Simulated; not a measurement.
A bare Cu wire along [110], 19 atoms a period, relaxed period 2.515 Å, atoms relaxed at each strain.

```
strain  energy (meV a period)  axial force (nN)
------  ---------------------  ----------------
-0.015                  +32.2             -2.83
+0.015                  +26.7             +2.26
```

These are PBE (plane waves to 420 eV, PAW) values and carry that method's errors. Mesh 1×1×24. No spin polarisation. It repeats along c; a and b span vacuum. An idealised model, cut from the bulk lattice. It keeps the symmetry and period of its start, so it need not be a minimum against all distortions. Buckling under compression is shut out by symmetry and the short period. Energies are free energies at a Fermi–Dirac width of 0.05 eV, from the unstrained cell.

Largest distance between nuclei across the axis 9.9 Å.

Q: Work out the axial stiffness dF/dε in two ways, and what it means for a modulus.

A: From the forces: (+2.26 − (-2.83))/0.030 = 170 nN. From the energies: (E₊ + E₋)/(ε² c) = 0.0589 eV/(0.015² × 2.515 Å) = 104.1 eV/Å = 167 nN. The two agree to within 2 %. A modulus needs an area, which is a convention at this size: a disc as wide as the nuclei (9.9 Å) gives 221 GPa, one 2.5 Å wider 141 GPa.
